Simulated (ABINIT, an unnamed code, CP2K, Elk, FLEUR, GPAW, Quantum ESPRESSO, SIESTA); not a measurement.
**Code comparison for HgSe (F-43m, 2 atoms in the cell)**

Self-consistent single point, at a second geometry (lattice scaled by 0.98). First geometry:

```
HgSe
1.0
    0.00000     3.04585     3.04585
    3.04585     0.00000     3.04585
    3.04585     3.04585     0.00000
Hg Se
1 1
Cartesian
  0.00000   0.00000   0.00000
  4.56878   4.56878   4.56878
```

Shared settings, as the unnamed code writes them: kpoints.mp_grid.grid = 9 9 9; scf.occupations.method = fermi_dirac; scf.occupations.width = 0.1 eV. Potentials and cutoffs stand in the table.

| code | model | ΔF from the first geometry (meV/atom) | pressure (GPa) | cutoff |
|---|---|---|---|---|
| Quantum ESPRESSO | PBE, PSlibrary PAW (PBE) pseudopotentials | 69.5 | 9.01 | 50 Ry |
| FLEUR | PBE, all-electron FLAPW (FLEUR), scalar-relativistic valence | 73.3 | – | Kmax 4.3 1/bohr |
| Elk | PBE, all-electron FP-LAPW, Elk's shipped species files, default APW+lo basis | 66.8 | – | default |
| GPAW | PBE, GPAW PAW datasets PBE (gpaw-data 1.0.1) | 70.4 | 9.12 | 550 eV |
| CP2K | PBE, GPW, DZVP-MOLOPT-SR-GTH basis, GTH-PBE potentials (GTH_POTENTIALS) | 74.3 | 9.59 | grid 500 Ry |
| unnamed code | PBE, default PAW files | 65.9 | 8.64 | 420 eV |
| ABINIT | PBE, norm-conserving pseudopotentials (PseudoDojo nc-sr-05 PBE standard) | 65.2 | 8.60 | 86 Ry |
| SIESTA | GGA PBE, numerical atomic orbitals DZP, PseudoDojo PBE standard norm-conserving potentials (rewritten from UPF to PSML) | 48.5 | 7.39 | grid 350 Ry |

A dash marks a value that a program does not give, or that is left out as unsure.

No clean gap comes from Quantum ESPRESSO, Elk, GPAW, CP2K, the unnamed code, ABINIT and SIESTA: levels at the Fermi energy touch, overlap or are partly filled at this smearing.

On the unnamed code's run: spin-orbit coupling is off.

The spread over the programs that give each value: ΔF from the first geometry within 25.8 meV/atom; pressure within 2.20 GPa.

CP2K and SIESTA use small atom-centred bases, whose incompleteness enters pressures, forces and empty levels differently from a plane-wave cutoff. FLEUR and Elk treat all electrons, but the usual bases taken here (sphere radii, linearisation, local orbitals, empty states) were not tested for convergence, so the values are no reference for the others. The unnamed code's pressure is given at a fixed set of plane waves, as the other plane-wave codes print theirs; with its correction for the finite basis it is 8.67 GPa. In the pressure, SIESTA (by 1.44) lies more than 1 GPa from the median of the plane-wave programs.

The starting cell comes from a database of computed structures (which also holds hypothetical and non-ambient phases and stackings), without a prior relaxation at this level. Its lattice was rescaled by a random factor within 2.5 % of one. For this run, on top of that: lattice scaled by 0.98.

Keys are those of the unnamed code.
